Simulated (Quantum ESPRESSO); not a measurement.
Quantum ESPRESSO run on Sc3Co2Ge3 (Cmcm, 16 atoms in the cell): self-consistent single point.

Level of theory: LDA (PZ), PSlibrary ultrasoft (LDA) pseudopotentials (plane waves; Quantum ESPRESSO).

The change in words: lattice scaled by 1.03; ecutwfc: 55 Ry → 33 Ry; ecutrho: 440 Ry → 264 Ry. Reference geometry:
```
CELL_PARAMETERS angstrom
      1.97591    -4.84188     0.00000
      1.97591     4.84188     0.00000
      0.00000     0.00000    12.99600
ATOMIC_POSITIONS crystal
  Sc 0.57997 0.42003 0.38945
  Sc 0.42003 0.57997 0.61055
  Sc 0.42003 0.57997 0.88945
  Sc 0.57997 0.42003 0.11055
  Sc 0.85343 0.14657 0.25000
  Sc 0.14657 0.85343 0.75000
  Co 0.29097 0.70903 0.40204
  Co 0.70903 0.29097 0.59796
  Co 0.70903 0.29097 0.90204
  Co 0.29097 0.70903 0.09796
  Ge 0.87680 0.12320 0.46015
  Ge 0.12320 0.87680 0.53985
  Ge 0.12320 0.87680 0.96015
  Ge 0.87680 0.12320 0.03985
  Ge 0.15355 0.84645 0.25000
  Ge 0.84645 0.15355 0.75000
```

Reference input (self-consistent single point, DFT, LDA (PZ), plane waves, PSlibrary ultrasoft (LDA) pseudopotentials): ecutwfc = 55 Ry; ecutrho = 440 Ry; occupations = smearing; smearing = cold; degauss = 0.0099958 Ry; K_POINTS = automatic 5 5 2 0 0 0; conv_thr = 1e-10 Ry; mixing_beta = 0.3. This run's input differs from it in these lines:

```diff
@@ -12,4 +12,4 @@
   ntyp = 3,
-  ecutwfc = 55,
-  ecutrho = 440,
+  ecutwfc = 33,
+  ecutrho = 264,
   occupations = 'smearing',
@@ -27,18 +27,18 @@
 ATOMIC_POSITIONS {angstrom}
-Sc    1.975909000   -0.774410287    5.061291421
-Sc    1.975909000    0.774410287    7.934706579
-Sc    1.975909000    0.774410287   11.559290421
-Sc    1.975909000   -0.774410287    1.436707579
-Sc    1.975909000   -3.422531297    3.248999500
-Sc    1.975909000    3.422531297    9.746998500
-Co    1.975909000    2.024196353    5.224911036
-Co    1.975909000   -2.024196353    7.771086964
-Co    1.975909000   -2.024196353   11.722910036
-Co    1.975909000    2.024196353    1.273087964
-Ge    1.975909000   -3.648840768    5.980108480
-Ge    1.975909000    3.648840768    7.015889520
-Ge    1.975909000    3.648840768   12.478107480
-Ge    1.975909000   -3.648840768    0.517890520
-Ge    1.975909000    3.354938652    3.248999500
-Ge    1.975909000   -3.354938652    9.746998500
+Sc    2.035186000   -0.797642532    5.213130187
+Sc    2.035186000    0.797642532    8.172747813
+Sc    2.035186000    0.797642532   11.906069187
+Sc    2.035186000   -0.797642532    1.479808813
+Sc    2.035186000   -3.525206953    3.346469500
+Sc    2.035186000    3.525206953   10.039408500
+Co    2.035186000    2.084922076    5.381658391
+Co    2.035186000   -2.084922076    8.004219609
+Co    2.035186000   -2.084922076   12.074597391
+Co    2.035186000    2.084922076    1.311280609
+Ge    2.035186000   -3.758305690    6.159511762
+Ge    2.035186000    3.758305690    7.226366238
+Ge    2.035186000    3.758305690   12.852450762
+Ge    2.035186000   -3.758305690    0.533427238
+Ge    2.035186000    3.455586534    3.346469500
+Ge    2.035186000   -3.455586534   10.039408500
 K_POINTS {automatic}
@@ -46,5 +46,5 @@
 CELL_PARAMETERS {angstrom}
-   1.975909000    -4.841880000     0.000000000
-   1.975909000     4.841880000     0.000000000
-   0.000000000     0.000000000    12.995998000
+   2.035186000    -4.987136000     0.000000000
+   2.035186000     4.987136000     0.000000000
+   0.000000000     0.000000000    13.385878000
```

Output (repeated stretches shortened):

```
     Self-consistent Calculation

     iteration #  1     ecut=    33.00 Ry     beta= 0.30

     total energy              =    -959.16499178 Ry
     estimated scf accuracy    <       8.36313682 Ry

     iteration #  2     ecut=    33.00 Ry     beta= 0.30

     total energy              =    -955.49348072 Ry
     estimated scf accuracy    <     132.29957603 Ry

     iteration #  3     ecut=    33.00 Ry     beta= 0.30

     total energy              =    -962.46984014 Ry
     estimated scf accuracy    <       0.39686962 Ry

   [... 27 blocks of this kind left out ...]

     iteration # 31     ecut=    33.00 Ry     beta= 0.30

     total energy              =    -962.46560673 Ry
     estimated scf accuracy    <          1.0E-10 Ry

     iteration # 32     ecut=    33.00 Ry     beta= 0.30
     End of self-consistent calculation

     the Fermi energy is    10.2314 ev

!    total energy              =    -962.46560673 Ry
     estimated scf accuracy    <          3.0E-11 Ry
     smearing contrib. (-TS)   =       0.00259693 Ry
     internal energy E=F+TS    =    -962.46820367 Ry

     convergence has been achieved in  32 iterations

     Forces acting on atoms (cartesian axes, Ry/au):

     atom    1 type  1   force =    -0.00000000   -0.00308269    0.00470432
     atom    2 type  1   force =     0.00000000    0.00308269   -0.00470432
     atom    3 type  1   force =     0.00000000    0.00308269    0.00470432
     atom    4 type  1   force =     0.00000000   -0.00308269   -0.00470432
     atom    5 type  1   force =    -0.00000000    0.00851265    0.00000000
   [... lines left out ...]

     Total force =     0.027459     Total SCF correction =     0.000005

          total   stress  (Ry/bohr**3)                   (kbar)     P=     -200.47
  -0.00140579   0.00000000   0.00000000         -206.80        0.00        0.00
  -0.00000000  -0.00133258   0.00000000           -0.00     -196.03        0.00
   0.00000000   0.00000000  -0.00134993            0.00        0.00     -198.58

   JOB DONE.
```

The run converged in 32 iterations. Against the reference run the free energy goes up by 206 meV/atom, the pressure goes from -0.28 to -20.05 GPa and the largest force goes from 0.148 to 0.255 eV/Å. These differences mix the stretched lattice with the basis-set error of the lower cutoffs, so they aren't the response to the stretch alone.

The starting cell comes from a database of computed structures (which also holds hypothetical and non-ambient phases and stackings), without a prior relaxation at this level. Its lattice was rescaled by a random factor within 2.5 % of one. For this run, on top of that: lattice scaled by 1.03. Spin polarisation is off.

Cost on one core of a shared machine: roughly 8 min.
